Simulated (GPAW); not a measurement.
Checking a run of GPAW on GaN (F-43m, 2 atoms in the cell). The aim is a self-consistent single point with DFT PBEsol, plane waves, GPAW PAW datasets PBEsol (made by gpaw-setup).

Cell that was meant: a = 3.1869 Å, b = 3.1869 Å, c = 3.1869 Å, α = 60.00°, β = 60.00°, γ = 60.00°.

Part of the input:

```python
              cell=[[0.000000, 2.253500, 2.253500],
                    [2.253500, 0.000000, 2.253500],
                    [2.253500, 2.253500, 0.000000]],
              scaled_positions=[[0.000000, 0.000000, 0.000000],
                                [3.380250, 3.380250, 3.380250]],
              pbc=True)

calc = GPAW(mode=PW(950),
```

The program printed (abridged):

```
Input parameters:
  convergence: {bands: -2}
  kpts: [9 9 9]
  maxiter: 150
  mode: {ecut: 950.0,
         name: pw}
  nbands: -4
   [... lines left out ...]
   1 N     15.234787   15.234787   15.234787    ( 0.0000,  0.0000,  0.0000)

Unit cell:
           periodic     x           y           z      points  spacing
  1. axis:    yes    0.000000    2.253500    2.253500    24     0.1084
  2. axis:    yes    2.253500    0.000000    2.253500    24     0.1084
  3. axis:    yes    2.253500    2.253500    0.000000    24     0.1084

  Lengths:   3.186930   3.186930   3.186930
  Angles:   60.000000  60.000000  60.000000

Effective grid spacing dv^(1/3) = 0.1183
     iter     time        total  log10-change:
                         energy   eigst   dens
iter:   1 --:--:--   -13.822254   +0.50
iter:   2 --:--:--   -13.319136   -0.78  -0.56
iter:   3 --:--:--   -11.992187   -0.42  -0.62
iter:   4 --:--:--   -11.975217   -1.56  -1.07
iter:   5 --:--:--   -11.968830   -1.79  -1.17
iter:   6 --:--:--   -11.953752   -2.48  -1.73
iter:   7 --:--:--   -11.954057   -3.86  -2.33
iter:   8 --:--:--   -11.953228c  -3.49  -2.21
iter:   9 --:--:--   -11.953225c  -5.16  -3.40
iter:  10 --:--:--   -11.953225c  -6.11  -3.59
iter:  11 --:--:--   -11.953228c  -5.50  -3.61
iter:  12 --:--:--   -11.953224c  -6.17  -3.50
iter:  13 --:--:--   -11.953224c  -6.57  -4.03c
iter:  14 --:--:--   -11.953224c  -7.25  -4.40c
iter:  15 --:--:--   -11.953224c  -7.46c -4.26c
Converged after 15 iterations.

Dipole moment: (-0.071640, -0.071640, -0.071640) |e|*Ang

Energy contributions relative to reference atoms: (reference = -54320.405483)

Kinetic:        +34.234302
Potential:      -29.768397
External:        +0.000000
XC:             -16.599247
Entropy (-ST):   +0.000000
Local:           +0.180118
SIC:             +0.000000
--------------------------
Free energy:    -11.953224
Extrapolated:   -11.953224

Showing only first 2 kpts
 Kpt  Band  Eigenvalues  Occupancy
  0     2      5.76386    2.00000
  0     3      6.83821    2.00000
  0     4      7.66333    0.00000
  0     5     17.85807    0.00000

  1     2      5.09374    2.00000
  1     3      6.80843    2.00000
  1     4      9.63438    0.00000
  1     5     15.61791    0.00000

   [... lines left out ...]
Fermi level: 7.25077
Gap: 0.825 eV
   [... lines left out ...]
No difference between direct/indirect transitions
Energy (eV): -11.953224

Forces in eV/Ang:
  0 Ga   -0.09892   -0.09892   -0.09892
  1 N     0.09895    0.09895    0.09895

Stress tensor:
    -0.075140     0.009652     0.009652
     0.009652    -0.075140     0.009652
     0.009652     0.009652    -0.075140
Stress (GPa, Voigt): [-12.0387 -12.0387 -12.0387   1.5464   1.5464   1.5464]
```

Task: Can these results be used? Check the input.

Result: The run is not sound. The fault is fractional and Cartesian coordinates mixed up. The same three numbers mean different points as fractional and as Cartesian coordinates. To fix it, make label and numbers agree, by changing either. The run converged in 15 iterations without an error; against the sound input the free energy rises by 537 meV/atom, the largest force goes from 0.000 to 0.171 eV/Å and the gap on the mesh goes from 1.793 to 0.825 eV.

An input that runs soundly differs in these lines (not the only fix; some lines may just follow from the change or write a value another way):
```diff
-              scaled_positions=[[0.000000, 0.000000, 0.000000],
-                                [3.380250, 3.380250, 3.380250]],
+              positions=[[0.000000, 0.000000, 0.000000],
+                         [3.380250, 3.380250, 3.380250]],
```

With that input, the run converged in 13 iterations: free energy E − TS (from the program's reference atoms) -13.0271 eV; top of the valence band (on the code's own zero) 6.25 eV; gap on the k-point mesh 1.79 eV (DFT PBEsol, plane waves, GPAW PAW datasets PBEsol (made by gpaw-setup)).

On the sound input: the starting cell comes from a database of computed structures (which also holds hypothetical and non-ambient phases and stackings), without a prior relaxation at this level.
